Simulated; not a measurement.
**graphite: the defect Co interstitial**

Method: PBE-D3(BJ), PAW (plane waves to 420 eV). Set-up: 64-site cell (4×4×1, two layers thick, lattice held at that of the host, so the layers can't move apart as a whole); 3×3×4 Γ-centred k-points; start: void with 7C nearest; no Hubbard U; not converged in cell size; relaxed from one start, so a lower configuration may exist.

Neighbours after relaxation, in Å: of the Co atom: C 1.97, C 2.14, C 2.14, C 2.14, C 2.14, C 2.14, C 2.14.

Formation energies E_f are those of the neutral cell. Chemical conditions: host crystal and elements as references (Δμ(Co) = 0.00 eV; Co taken from its element, since no compound that bounds it was computed at this level; only phases computed here count, gases as isolated molecules at 0 K). Reference phases: Co: hcp Co, ferromagnetic.

The name describes the start; the neighbours show where the atoms ended.

```json
[
 {"charge": "0†", "moment (μB)": "1.5", "largest move off a lattice site (Å)": "0.11", "E_f, host crystal and elements as references (eV)": "3.03"}
]
```

† Graphite is a semimetal: with no gap there are no charge transition levels to give, and the moment needn't be a whole number.

Starting moments that weren't kept: charge 0 began with 2 μB and ended with 1.5.
